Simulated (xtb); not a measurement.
xtb 6.7.1, GFN2-xTB: Sc(OH)2(MeCp) (C[c-]1cccc1.[OH][Sc+][OH]), 18 atoms. The geometry is a generated start, not checked to be a minimum at this level.

```json
{
 "method": "GFN2-xTB",
 "--acc": "1 (default)",
 "--etemp (K)": "300 (default)",
 "detailed input (--input)": "none: ANC optimiser, Lindh (1995) Hessian, microcycle=20, maxdispl=1.0, hlow=0.01 (default)",
 "basis_functions": "51",
 "valence_electrons": "48"
}
```

```xyz
18

Sc    -1.3418     0.1453     0.4769
O     -2.2468    -1.0856     1.4386
H     -2.9168    -1.1840     2.1181
O     -1.9203     1.7809     0.9628
H     -2.5572     2.2505     1.5086
C      2.3012     0.1747     0.7699
C      1.0693    -0.0354    -0.0763
C      0.4993     0.9198    -0.9558
C     -0.4680     0.2682    -1.7644
C     -0.4867    -1.1045    -1.3963
C      0.4607    -1.2879    -0.3566
H      2.8827    -0.7450     0.8083
H      2.0697     0.4692     1.7938
H      2.9195     0.9548     0.3290
H      0.8522     1.9339    -1.0927
H     -0.9292     0.6895    -2.6496
H     -0.9761    -1.8996    -1.9453
H      0.7882    -2.2447     0.0310
```

Charge 0 and multiplicity 1 are set for this test and not shown to be the ground state.

The structure is relaxed from this start with --opt LEVEL for the levels crude, sloppy, loose, lax, normal, tight, vtight, extreme, once each. Up to the end of the extreme run atoms move by at most 1.4 Å along an axis.

Q: What is the loosest level that ends within 1 meV of the extreme run, and how many cycles does it take?

A: tight: 63 cycles against 99, ending 0.48 meV above.

```csv
level,cycles,energy above the extreme run (meV),gradient norm (eV/Å)
crude,1,56,0.16
sloppy,1,56,0.16
loose,1,56,0.16
lax,2,56,0.064
normal,9,53,0.033
tight,63,0.48,0.020
vtight,86,0.031,0.0028
extreme,99,—,0.00089
```
